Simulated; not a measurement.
Consider Si-vacancy pair (Si on one host Al site, one Al site vacant) in zinc-blende AlP, charge state -2. The step: one Al atom jumps into the vacancy from a nearby Al site (Si-vacancy distance between ideal sites 3.90 Å throughout); the atom moves 3.64 Å along (-0.47, 0.00, 0.47) of the unit cell; the moving atom starts with neighbours P at 2.32, P at 2.41, P at 2.42, P at 2.47 Å and ends with P at 2.32, P at 2.41, P at 2.42, P at 2.47 Å. A PBE band (plane-wave PAW, a 2×2×2 k-point mesh shifted by half a step, 64 host sites, 27 SCF runs with any check of the saddle's order, static, no finite-size correction) gives a forward barrier of 1.52 eV. The saddle point's order was not checked. The charge state is imposed; whether it is stable for some Fermi level was not computed. Forms of the defect that were not tried may lie lower.

Single points at the band's start and saddle point can refine it. Rough cost of one point, in units of the band's mean SCF on the same machine:

```json
[
 {"Level": "PBE, a 3×3×3 k-point mesh shifted by half a step", "Cost of one point": "about 4"},
 {"Level": "r2SCAN at 500 eV, a 2×2×2 k-point mesh shifted by half a step", "Cost of one point": "about 3"}
]
```

Which of these move the barrier by more than 0.1 eV, and how far does each move it?

PBE, a 3×3×3 k-point mesh shifted by half a step: 0.00 eV; r2SCAN at 500 eV, a 2×2×2 k-point mesh shifted by half a step: +0.15 eV. Each functional is compared with PBE at the same k-points.

The program is a first-principles code.
